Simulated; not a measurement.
A run: Bi2Te3 with a change (pressure 7 GPa); Kohn–Sham DFT with the PBEsol-D3(BJ) functional, run with PAW and 420 eV plane waves, no spin-orbit coupling.

Input:

Input:
```yaml
crystal:
  lattice:
    - [2.1166953231, 1.2220746146, 9.7252710608]
    - [-2.1166953231, 1.2220746146, 9.7252710608]
    - [0, -2.4441492292, 9.7252710608]
  atoms:
    - { symbol: Bi, position: [0.40110365, 0.40110365, 0.40110365] }
    - { symbol: Bi, position: [0.59889635, 0.59889635, 0.59889635] }
    - { symbol: Te, position: [0, 0, 0] }
    - { symbol: Te, position: [0.2056867034, 0.2056867034, 0.2056867034] }
    - { symbol: Te, position: [0.7943132966, 0.7943132966, 0.7943132966] }
basis: { ecutwfc: 420, ecutrho_ratio: 4, xc_grid: 2, fft_grid_basis: typed }
kpoints: { mp_grid: { grid: [9, 9, 9] } }
hamiltonian:
  xc: pbesol
  dispersion: d3bj
  pseudopotentials: { kind: paw }
scf: { occupations: { method: fermi_dirac, width: 0.05 } }
relax: { f_tol: 0.01, max_steps: 60, cell: { stress_tol: 0.02, p_target: 7.0 } }
output: { forces: true, stress: true }
checkpoint: { write: state.ck, write_every: 1000 }
```

Output (explanatory and most iteration lines left out):

```
Relaxation: its limit of steps is 60 (relax.max_steps)
Pseudopotential: Bi, paw, valence charge 15
Pseudopotential: Te, paw, valence charge 16
Crystal: 5 atoms, lattice volume = 150.942 Å³
Basis set: ecut = 420 eV, 2931 PW (Γ), exchange–correlation on 144×144×144 points (8 copies of the dense FFT grid, shifted against one another)
Bands: 47, of which v1, the nominal top of the filled ones, is band 39 counted from 1 (38 counted from 0)
Symmetry: 12 space group operations
Space group: R-3m (ITA 166), of the structure as read, at distance tolerance 5.3e-5 Å
k-points: 85 of 729
Functional: x = pbesol(κ = 0.804, μ = 0.12345679012345678), c = pbesol(β = 0.046)
SCF iter   1: F=—  HF=-45191.861739 eV  |F-HF|=—  |Δ(HF+E_count)|=         —  Δρ=1.73e-3  dr2=5.66e-3  ethr=1.77e-3  ⟨swp⟩=9.2  Hψ=17580  notcnv=0  defer=12
SCF iter   2: F=—  HF=-45191.856807 eV  |F-HF|=—  |Δ(HF+E_count)|=   4.93e-3  Δρ=1.17e-3  dr2=1.71e-3  ethr=7.25e-6  ⟨swp⟩=2.0  Hψ=8119  notcnv=0  defer=53
SCF 1 converged in 7 iterations: F = -45191.856258 eV  dr2 = 1.67e-8
relax step   1: F+E_penalty+E_count = -45191.85625781 eV  Δ(F+E_penalty+E_count) = +0.000e0 eV  max|allowed force component| = 9.154e-4 eV/Å  Δτ_max = 0.0000 Å  P = +2.997 GPa  Ω = 150.942 Å³  (7 SCF iters, dr2 threshold 1.00e-7 eV, accepted)
[... steps on the carried basis left out ...]
relax step   6: F+E_penalty+E_count = -45191.60742377 eV  Δ(F+E_penalty+E_count) = +1.733e-3 eV  max|allowed force component| = 4.062e-3 eV/Å  Δτ_max = 0.0000 Å  P = +7.011 GPa  Ω = 142.825 Å³  stress off target by 1.39e-2 GPa  SCF on the basis re-selected at this cell (its energy is not comparable with the rows above)  (6 SCF iters)
SCF converged after 6 iterations
Free energy (F): -45191.607424 eV
Internal energy: -45191.606197 eV  (E = F + TS)
E sigma→0 (E₀):  -45191.606810 eV
Entropy (-TS):   -0.001227 eV (-0.245 meV/atom)
Fermi energy:    12.220733 eV
  E_disp       = -2.598543  (pairwise vdW)
--- Forces (eV/Å), atoms counted from 1 ---
  atom   1  Bi     0.00000000    -0.00000000    -0.00219379
  atom   2  Bi    -0.00000000     0.00000000     0.00219379
  atom   3  Te    -0.00000000     0.00000000     0.00000000
  atom   4  Te    -0.00000000    -0.00000000    -0.00406174
  atom   5  Te     0.00000000     0.00000000     0.00406174
--- Stress (GPa, compression-positive) ---
        7.013925       0.000000      -0.000000
        0.000000       7.013925       0.000000
       -0.000000       0.000000       7.004604
  P = ⅓ Tr σ = 7.0108 GPa (70.108 kbar)
--- Relaxed structure (5 steps of the walk, 4 accepted, 1 SCFs on fresh bases) ---
  cell:  # Å, volume = 142.8246 Å³
    - [2.067906966018782, 1.1939066434900458, 9.64162593854994]
    - [-2.067906966018782, 1.1939066434900458, 9.64162593854994]
    - [1.2941960414957672e-33, -2.3878132869800917, 9.64162593854994]
  atoms:
    - { symbol: Bi, position: [0.40125750429489954, 0.40125750429489954, 0.40125750429489954] }
    - { symbol: Bi, position: [0.5987424957051004, 0.5987424957051004, 0.5987424957051004] }
    - { symbol: Te, position: [-9.959145968256892e-20, -9.959145968256894e-20, -9.959145968256883e-20] }
    - { symbol: Te, position: [0.2044173035359205, 0.2044173035359205, 0.2044173035359205] }
    - { symbol: Te, position: [0.7955826964640794, 0.7955826964640794, 0.7955826964640794] }
```

The mesh was chosen for an insulator and is coarse for the gapless case. With Bi and Te present, leaving out spin-orbit coupling can change the band edges. Load acts through the strain it causes; cell and atoms are relaxed under it. Stability against distortions was not tested. No other phases were tried under pressure. The final runs are not spin-polarised. The cell was made from Bi$_{2}$Te$_{3}$ in the Bi2Te3 type structure (space group R-3m, No. 166) by this change: pressure 7 GPa.
